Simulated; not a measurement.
**LiNbO3, response to strain**

Base system: LiNbO3 (space group R3c, No. 161).

```
LiNbO3
1.0
    2.59493     1.49819     4.67214
   -2.59493     1.49819     4.67214
    0.00000    -2.99637     4.67214
Li Nb O
2 2 6
Direct
  0.70264   0.70264   0.70264
  0.20264   0.20264   0.20264
  0.98381   0.98381   0.98381
  0.48381   0.48381   0.48381
  0.62624   0.87386   0.26316
  0.87386   0.26316   0.62624
  0.26316   0.62624   0.87386
  0.76316   0.37386   0.12624
  0.37386   0.12624   0.76316
  0.12624   0.76316   0.37386
```

Cartesian axes are those of the cell as printed.

Strains are applied to the cell and any free atomic positions relax.

Levels (PAW, earlier PAW set): PBE (420 eV, no SOC); r2SCAN (500 eV, no spin-orbit coupling).

The base cell above is that of PBE; each level relaxes its own structures.

Notes on the quantities. energy relative to the base: free energy F.

```json
[
 {"case": "isotropic strain +1.02 %", "energy relative to the base, PBE": "+3.1 meV/atom", "energy relative to the base, r2SCAN": "(withheld)"},
 {"case": "uniaxial strain ε_yy = −4.19 %", "energy relative to the base, PBE": "+12 meV/atom", "energy relative to the base, r2SCAN": "+13 meV/atom"},
 {"case": "uniaxial strain ε_yy = +5.37 %", "energy relative to the base, PBE": "+15 meV/atom", "energy relative to the base, r2SCAN": "+17 meV/atom"},
 {"case": "uniaxial strain ε_zz = +0.31 %", "energy relative to the base, PBE": "+0.1 meV/atom", "energy relative to the base, r2SCAN": "(withheld)"}
]
```

Q: Some entries are withheld; estimate them.

A: 
- isotropic strain +1.02 %, energy relative to the base, r2SCAN: +3.4 meV/atom
- uniaxial strain ε_zz = +0.31 %, energy relative to the base, r2SCAN: +0.1 meV/atom

The two levels differ by at most about 1.9 meV/atom. They put the cases in the same order.

Whether these cells are dynamically stable was not tested.
